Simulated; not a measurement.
Consider this model of liquid or glassy (it is in mid-quench) In24Ga12O54. The frame is taken from the quench, at a set temperature of 1740 K (mean kinetic temperature of the ramp that ends there 1790 K), run with the CHGNet potential and a short-range wall. O atoms were pushed apart under 1.9 Å during the dynamics, to hinder bonds among them. The volume is set by the preparation, not predicted. It is a model cell: composition and starting density were chosen by hand, and all elements were melted together. Levels lie close to the Fermi energy in this frame, and no moments were tried. The stretch lasted under a few ps.

```
Ga2In4O9
1.0
   10.64127     0.00000     0.00000
    0.00000    10.64127     0.00000
    0.00000     0.00000    10.64127
In Ga O
24 12 54
Direct
  0.74710   0.98112   0.98346
  0.53660   0.17049   0.12610
  0.05620   0.58373   0.20457
  0.66946   0.93010   0.65456
  0.72945   0.45058   0.04312
  0.85208   0.69122   0.00843
  0.59570   0.19852   0.83717
  0.93250   0.15902   0.71358
  0.71084   0.21599   0.43326
  0.36554   0.18417   0.40014
  0.49848   0.90837   0.40552
  0.24277   0.70158   0.97303
  0.54412   0.73226   0.12030
  0.37077   0.54641   0.28572
  0.04178   0.38442   0.88670
  0.42767   0.44093   0.92835
  0.36889   0.82338   0.70748
  0.76657   0.55043   0.30512
  0.82465   0.41325   0.66620
  0.18821   0.99386   0.59328
  0.95215   0.77302   0.69177
  0.12326   0.39667   0.45857
  0.12483   0.76139   0.41654
  0.22353   0.24099   0.12118
  0.81890   0.90539   0.41356
  0.63549   0.64403   0.48940
  0.40317   0.99079   0.91316
  0.31366   0.92053   0.18417
  0.45187   0.46736   0.62657
  0.27260   0.21657   0.78797
  0.62224   0.68221   0.82031
  0.87021   0.22997   0.17017
  0.16758   0.55874   0.71459
  0.09582   0.95062   0.89227
  0.01705   0.96912   0.18406
  0.02397   0.13734   0.41972
  0.51155   0.81545   0.58011
  0.39355   0.08407   0.77603
  0.69540   0.83264   0.05475
  0.14177   0.87068   0.23981
  0.76547   0.36863   0.21039
  0.80929   0.30273   0.79687
  0.87115   0.15538   0.32186
  0.12617   0.53090   0.03054
  0.53330   0.04050   0.00734
  0.87930   0.90236   0.25595
  0.11923   0.14900   0.76284
  0.69904   0.03207   0.49421
  0.99378   0.96099   0.73468
  0.00491   0.96498   0.46550
  0.80177   0.73667   0.83218
  0.27036   0.47013   0.59154
  0.01550   0.25635   0.05016
  0.19442   0.88189   0.75420
  0.11473   0.11910   0.26690
  0.28909   0.33698   0.30537
  0.87982   0.50888   0.92944
  0.35285   0.59284   0.10592
  0.56621   0.83696   0.80699
  0.38753   0.82544   0.01402
  0.74132   0.14872   0.08879
  0.79980   0.78773   0.55016
  0.68906   0.78826   0.37811
  0.58784   0.31568   0.96773
  0.41052   0.04324   0.50735
  0.22369   0.37538   0.87116
  0.56334   0.57707   0.94192
  0.98941   0.47691   0.35937
  0.96019   0.96057   0.02252
  0.08761   0.66709   0.60159
  0.42620   0.33203   0.74570
  0.59288   0.55923   0.20442
  0.40215   0.80522   0.25970
  0.20658   0.17230   0.50650
  0.72901   0.04017   0.80237
  0.28827   0.81796   0.49565
  0.02897   0.43144   0.66313
  0.17862   0.57683   0.34510
  0.37480   0.08581   0.23860
  0.56078   0.21681   0.32595
  0.66261   0.29897   0.61779
  0.75789   0.53423   0.49333
  0.02788   0.75034   0.89722
  0.56896   0.59000   0.66043
  0.22466   0.02875   0.97407
  0.90860   0.22106   0.53551
  0.47401   0.51723   0.46300
  0.37540   0.25532   0.00632
  0.31962   0.63086   0.79190
  0.87951   0.66802   0.18857
```

Level of theory: PBE, scalar-relativistic without spin-orbit coupling (plane waves to 420 eV, PAW). Sampling: the zone centre alone; Fermi-Dirac width 0.1 eV; no spin polarisation. One k-point is coarse where levels lie close to the Fermi energy, as here: forces can move by some tenths of an eV/Å on a denser mesh.

Q: What static pressure (without the ions' kinetic part) does the frame have on this sampling and cutoff?

A: 4.23 GPa

Q: Predict the force on each atom.

A: 
| atom | Fx | Fy | Fz |
|---|---|---|---|
| In1 | 2.06 | 3.39 | -0.44 |
| In2 | 0.31 | 3.83 | 3.94 |
| In3 | -0.46 | -1.45 | -1.77 |
| In4 | -0.41 | -1.62 | 0.21 |
| In5 | -1.95 | -1.13 | -1.90 |
| In6 | 1.78 | 2.21 | -2.05 |
| In7 | 0.79 | -1.83 | -5.05 |
| In8 | -0.93 | -1.73 | 1.00 |
| In9 | 1.21 | 0.77 | 1.58 |
| In10 | 1.01 | 2.30 | -0.53 |
| In11 | 0.02 | -0.87 | 0.55 |
| In12 | -1.77 | -1.89 | -0.35 |
| In13 | -0.91 | -0.43 | -0.26 |
| In14 | 0.68 | -1.57 | 2.29 |
| In15 | -2.98 | 0.42 | 2.13 |
| In16 | -1.92 | -0.77 | 0.21 |
| In17 | 1.26 | -2.15 | -1.18 |
| In18 | 1.50 | -0.91 | -0.77 |
| In19 | -0.47 | 4.04 | -5.60 |
| In20 | -0.23 | 0.33 | -0.77 |
| In21 | -0.97 | 0.06 | 0.96 |
| In22 | 2.13 | 0.20 | 1.58 |
| In23 | 0.50 | 0.21 | 0.67 |
| In24 | -1.88 | -0.77 | 1.15 |
| Ga25 | 0.50 | 0.72 | 0.53 |
| Ga26 | -3.38 | 2.22 | 2.77 |
| Ga27 | -1.82 | -1.56 | 2.39 |
| Ga28 | -2.20 | 2.17 | -1.11 |
| Ga29 | -1.29 | -0.92 | -0.15 |
| Ga30 | 1.36 | 1.82 | 0.56 |
| Ga31 | 1.17 | -1.34 | -1.81 |
| Ga32 | 1.19 | 0.19 | -1.42 |
| Ga33 | 1.48 | -0.97 | -2.07 |
| Ga34 | -2.27 | -0.49 | -0.47 |
| Ga35 | -0.41 | 1.73 | 0.55 |
| Ga36 | -0.33 | -0.35 | -0.74 |
| O37 | 1.76 | 0.01 | -1.26 |
| O38 | 0.67 | 0.63 | -1.22 |
| O39 | -1.09 | -5.03 | 2.03 |
| O40 | 2.44 | -1.77 | -0.60 |
| O41 | 0.69 | 0.45 | 0.39 |
| O42 | 1.04 | -4.20 | 4.88 |
| O43 | -0.09 | 0.03 | -0.03 |
| O44 | -0.30 | 0.78 | 0.28 |
| O45 | 0.79 | -2.51 | -2.84 |
| O46 | -0.54 | 0.05 | 0.14 |
| O47 | 0.55 | 0.35 | 0.05 |
| O48 | 0.45 | -1.65 | -0.88 |
| O49 | -1.59 | 0.92 | 0.16 |
| O50 | 0.82 | -0.69 | 0.84 |
| O51 | -2.14 | -0.26 | -1.91 |
| O52 | -0.79 | -0.17 | 0.24 |
| O53 | 0.02 | 0.45 | 0.66 |
| O54 | 1.63 | -0.40 | 0.13 |
| O55 | -0.51 | -0.09 | -1.43 |
| O56 | -0.72 | 1.28 | -0.70 |
| O57 | -0.67 | -0.72 | 0.33 |
| O58 | 0.70 | -0.24 | -1.46 |
| O59 | -2.00 | 2.00 | 0.42 |
| O60 | -0.40 | 1.91 | -0.26 |
| O61 | -0.20 | -0.50 | -0.55 |
| O62 | 1.40 | 0.76 | 2.95 |
| O63 | -3.75 | -1.60 | -1.85 |
| O64 | 1.17 | 3.51 | 3.17 |
| O65 | 0.56 | -1.15 | 1.51 |
| O66 | 1.53 | -0.17 | -1.03 |
| O67 | 1.41 | 0.57 | 0.75 |
| O68 | -2.94 | -0.57 | -1.10 |
| O69 | 0.19 | 0.41 | -1.22 |
| O70 | -0.73 | 0.98 | -0.32 |
| O71 | 0.86 | 0.18 | 0.21 |
| O72 | 0.48 | 0.41 | 0.05 |
| O73 | 2.77 | -1.53 | 1.40 |
| O74 | -3.05 | 0.76 | 0.72 |
| O75 | 0.01 | 1.89 | -0.66 |
| O76 | -0.73 | 1.35 | 1.11 |
| O77 | -0.19 | 0.07 | 1.38 |
| O78 | 2.74 | 1.91 | 0.81 |
| O79 | -0.42 | -2.64 | -3.02 |
| O80 | -1.43 | 0.17 | -1.37 |
| O81 | -0.51 | -0.08 | -0.86 |
| O82 | 1.71 | -1.69 | 0.57 |
| O83 | 2.16 | 0.20 | 0.56 |
| O84 | 1.59 | 0.84 | 2.01 |
| O85 | 1.46 | -0.15 | 1.44 |
| O86 | 0.73 | 0.73 | 0.16 |
| O87 | 1.01 | 1.23 | -2.74 |
| O88 | -0.35 | -0.05 | 0.99 |
| O89 | -0.94 | 0.22 | 0.71 |
| O90 | 0.34 | -1.02 | 1.60 |
(forces in eV/Å)
